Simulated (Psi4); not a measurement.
Psi4 1.11, B3LYP/cc-pvdz: C(=C\c1cc2sccc2s1)/c1ccc2c(c1)oc1ccccc12, 35 atoms. The geometry is a generated start, not checked to be a minimum at this level.

```yaml
task: energy
method: b3lyp
basis: cc-pvdz
scf_type: df (default)
guess: auto, which took SAD (default)
diis_max_vecs: 10 (default)
scf_initial_accelerator: adiis (default)
e_convergence: 1e-06 (default)
d_convergence: 1e-06 (default)
dft_radial_points: 75 (default)
dft_spherical_points: 302 (default)
basis_functions: 390
grid_points: 718673
```

On 4 threads. Build: conda-forge: OpenMP (LLVM), MKL, Libint2. Single runs; times are not shown.

Values of memory tried: 8 GB, 4 GB, 2 GB, 1 GB, 0.5 GB, 0.3 GB.

Q: How low can the memory setting go, and what changes on the way?

A: It runs down to 0.3 GB, the lowest tried, with the same result. At 8 GB: SCF: fitted integrals in core. From 2 GB down: SCF: fitted integrals on disk.

```csv
memory,path,peak memory
8 GB,SCF: fitted integrals in core,6.0 GiB
4 GB,SCF: fitted integrals in core,3.6 GiB
2 GB,SCF: fitted integrals on disk,1.9 GiB
1 GB,SCF: fitted integrals on disk,1.3 GiB
0.5 GB,SCF: fitted integrals on disk,1.0 GiB
0.3 GB,SCF: fitted integrals on disk,0.88 GiB
```

Peak memory is the kernel's count for the largest process, libraries included and scratch files not. The peak passes the setting at 2 GB, 1 GB, 0.5 GB, 0.3 GB: it is no hard cap.
